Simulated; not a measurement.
**InAs (zinc blende type) under epitaxial strain on (111)**

In-plane vectors held, the normal and the atoms relaxed at PBE; strains carry about 0.1 % of mesh error. Materials are held in the type named, stable or not.

Levels used, each named beside its values: PBE (plane waves to 420 eV, PAW); r2SCAN (plane waves to 500 eV, PAW); PBE with spin-orbit coupling (plane waves to 420 eV, PAW); HSE06 (plane waves to 420 eV, PAW); HSE06 with spin-orbit coupling (plane waves to 420 eV, PAW). Geometries and values that name no level are of the first. Values not marked SOC have no spin–orbit coupling; PBE gaps are too small against experiment. HSE06 ran on meshes of its own (6×6×2); its edges and gaps are taken over the mesh and over extra points off it, mostly where PBE has its edges.

```json
[
 {"in-plane lattice of": "AlAs", "strain a1 (%)": "-7.40", "strain a2 (%)": "-7.40", "strain along the normal (%)": "+4.67", "PBE gap (eV)": "0.00", "HSE06 gap (eV)": "0.00", "HSE06+SOC gap (eV)": "0.03"},
 {"in-plane lattice of": "GaAs", "strain a1 (%)": "-7.12", "strain a2 (%)": "-7.12", "strain along the normal (%)": "+4.47", "PBE gap (eV)": "0.00", "HSE06 gap (eV)": "0.00", "HSE06+SOC gap (eV)": "0.03"},
 {"in-plane lattice of": "InP", "strain a1 (%)": "-3.66", "strain a2 (%)": "-3.66", "strain along the normal (%)": "+2.19", "PBE gap (eV)": "0.00", "HSE06 gap (eV)": "0.22", "HSE06+SOC gap (eV)": "0.09"},
 {"in-plane lattice of": "GaSb", "strain a1 (%)": "+0.46", "strain a2 (%)": "+0.46", "strain along the normal (%)": "-0.29", "PBE gap (eV)": "0.00", "HSE06 gap (eV)": "0.06", "HSE06+SOC gap (eV)": "0.01"},
 {"in-plane lattice of": "AlSb", "strain a1 (%)": "+0.62", "strain a2 (%)": "+0.62", "strain along the normal (%)": "-0.37", "PBE gap (eV)": "0.01", "HSE06 gap (eV)": "–", "HSE06+SOC gap (eV)": "–"},
 {"in-plane lattice of": "InSb", "strain a1 (%)": "+7.26", "strain a2 (%)": "+7.26", "strain along the normal (%)": "-3.73", "PBE gap (eV)": "0.00", "HSE06 gap (eV)": "0.22", "HSE06+SOC gap (eV)": "–"}
]
```
